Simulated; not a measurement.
Band offset of GaAs/InP (10-10) on GaAs by the potential line-up, from a (10-10) superlattice of 4 layers of GaAs and 4 of InP (both in the wurtzite type), in-plane lattice that of GaAs; the cell holds Ga8As8In8P8 (GaAs and InP held in this type, which need not be the stable form). Offsets are the edge of InP less that of GaAs.

Levels used, each named beside its values: PBE (plane waves to 420 eV, PAW); HSE06 (plane waves to 420 eV, PAW). Geometries and values that name no level are of the first. Scalar-relativistic, without spin–orbit coupling; PBE gaps are too small against experiment. Its k-point mesh 8×5×1, Fermi–Dirac width 0.01 eV. HSE06 ran on meshes of its own (5×3×3); its edges and gaps are taken over the mesh and over extra points off it, mostly where PBE has its edges.

```tsv
quantity (eV)	GaAs	InP
valence edge over the bulk's mean potential (HSE06)	1.297	3.393
conduction edge over the same (HSE06)	2.305	4.774
```

In the superlattice the mean electrostatic potential energy in InP lies -2.223 eV against that in GaAs (PBE).

**Question.** Work out the offsets and the type of alignment.

**Answer.** Valence: 3.393 − (1.297) + (-2.223) = -0.13 eV. Conduction: 4.774 − (2.305) + (-2.223) = +0.25 eV. The junction is type I (straddling).
